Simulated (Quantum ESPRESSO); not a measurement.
Troubleshooting Quantum ESPRESSO: a failed run on a sheet of TiS2 (3 atoms in the cell). The aim is a zone-centre phonon calculation with DFT, PBE, plane waves, PseudoDojo standard norm-conserving (PBE) pseudopotentials.

The self-consistent step had converged with these keywords: prefix = scf; ecutwfc = 85 Ry; occupations = smearing; smearing = mp; degauss = 0.019992 Ry; potentials = {Ti: Ti.upf, S: S.upf}; K_POINTS = automatic 9 9 1 0 0 0; conv_thr = 1e-10 Ry; mixing_beta = 0.2. The next shown step is ph.x.

The input file:

```fortran
phonons at the zone centre
&inputph
 prefix = 'scf'
 outdir = './tmp/'
 tr2_ph = 1.0d-14
 fildyn = 'dyn.G'
 niter_ph = 3
/
0.0 0.0 0.0
```

The program printed (abridged):

```
     Representation #   1 mode #   1

     Self-consistent Calculation

      iter #   1   av.it.:  10.0
      thresh= 1.000E-02 alpha_mix =  0.700 |ddv_scf|^2 =  1.318E-05

      iter #   2   av.it.:  18.2
      thresh= 3.630E-04 alpha_mix =  0.700 |ddv_scf|^2 =  1.378E-04

      iter #   3   av.it.:  16.2
      thresh= 1.174E-03 alpha_mix =  0.700 |ddv_scf|^2 =  5.738E-06
     End of self-consistent calculation

     No convergence has been achieved
   JOB DONE.
STOP 1
```

Q: Find the mistake and give the fix.

A: The fault is an iteration limit that is too low. The loop is cut before its threshold is met, so whatever is printed at the end is not self-consistent. To fix it, raise the limit, or leave it to the default. The run ended unconverged in one of its stages.

On the sound input: the starting cell was generated: these elements placed on a structure prototype, without a prior relaxation; it need not be a known phase or ordering of this composition. Its lattice was rescaled in the plane by a random factor within 2.5 % of one. Spin polarisation is off, so a magnetic state, if there is one, cannot be reached.
